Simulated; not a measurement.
**Hypothetical R3c PbZrO3: response to strain**

The reference is PbZrO3 (space group R3c, No. 161; a hypothetical phase, not in the database extracts checked).

```
CELL_PARAMETERS angstrom
      2.95598     1.70664     4.89911
     -2.95598     1.70664     4.89911
      0.00000    -3.41328     4.89911
ATOMIC_POSITIONS crystal
  Pb 0.71224 0.71224 0.71224
  Pb 0.21224 0.21224 0.21224
  Zr 0.98511 0.98511 0.98511
  Zr 0.48511 0.48511 0.48511
  O  0.78532 0.26469 0.70234
  O  0.26469 0.70234 0.78532
  O  0.70234 0.78532 0.26469
  O  0.28532 0.20234 0.76469
  O  0.20234 0.76469 0.28532
  O  0.76469 0.28532 0.20234
```

Cartesian axes are those of the cell as printed.

Strains are applied to the cell and any free atomic positions relax. At isotropic strain +1.60 % the atoms relaxed into another structure, R3m (No. 160), in which the octahedral tilts of R3c are gone, so that row isn't the response of the R3c phase alone.

Computed with PBE (PAW, spin-orbit coupling left out).

Notes on the quantities. energy relative to the base: free energy F; pressure: mean of the normal stresses, compression positive.

```csv
change,band gap,energy relative to the base,pressure,shortest interatomic distance,largest internal atomic displacement
base,3.06 eV,0 meV/atom,0.00 GPa,2.052 Å,–
isotropic strain −2.18 %,2.97 eV,+22 meV/atom,8.33 GPa,2.042 Å,0.127 Å
isotropic strain +1.60 %,3.14 eV,+7.6 meV/atom,-3.52 GPa,2.051 Å,0.250 Å
tensor shear ε_xy = +2.47 %,2.84 eV,+6.7 meV/atom,-0.03 GPa,2.049 Å,0.062 Å
tensor shear ε_xy = −3.19 %,2.77 eV,+11 meV/atom,-0.05 GPa,2.046 Å,0.084 Å
```

Spin-orbit coupling, missing from the scalar runs, can matter with Pb. Whether these cells are dynamically stable was not tested.
